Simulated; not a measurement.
# Effect of uniaxial strain ε_yy = +3.11 % on BN

The reference is BN in the zinc blende structure (space group F-43m, No. 216; a = 3.605 Å). Axes: x, y, z lie along the cube axes.

It is then changed as follows: the cell is stretched by 3.11 % along y with no lateral relaxation, atoms relaxed at fixed cell.

Calculations: DFT with PBEsol, PAW potentials and a 420 eV plane-wave cutoff, spin-orbit coupling left out, earlier PAW set. k-mesh 16×16×16 (Γ-centred); smearing 0.05 eV (Fermi–Dirac).

```csv
quantity,base,changed,shift
volume per atom,5.86 Å³,6.04 Å³,+0.18 Å³
shortest interatomic distance,1.561 Å,1.577 Å,+0.016 Å
energy relative to the base (free energy F),0 meV/atom,+14 meV/atom,+14 meV/atom
band gap,4.29 eV,3.99 eV,-0.30 eV
gap character,–,"indirect, Γ → X",–
electron mass,"0.89 mₑ along k, 0.29 mₑ across (at X)","0.88 mₑ along k, 0.30 mₑ across (at X)",–
"valence-band top at Γ (three highest levels, from the VBM)","0.00, 0.00, 0.00 eV","0.00, 0.00, -0.31 eV",–
"valley order (the lowest conduction-band minima on the path, energy above the VBM, named in the base's zone)",X along ⟨100⟩ 4.29 eV,X along [001] 3.99 eV; X along [010] 4.51 eV,–
"stress (xx, yy, zz, yz, xz, xy; compression positive)",–,"(-4.83, -23.80, -4.83, 0.00, 0.00, 0.00) GPa",–
```

Cost of the whole job for the changed cell (relaxation, final SCF and bands): about 11 core-seconds (a rough figure).

Effective masses come from finite differences of ±0.01 Å⁻¹. Along k means along the line from Γ to the band edge. No phonon test of stability was made. Labels are those of the standard path for the cell's own space group.
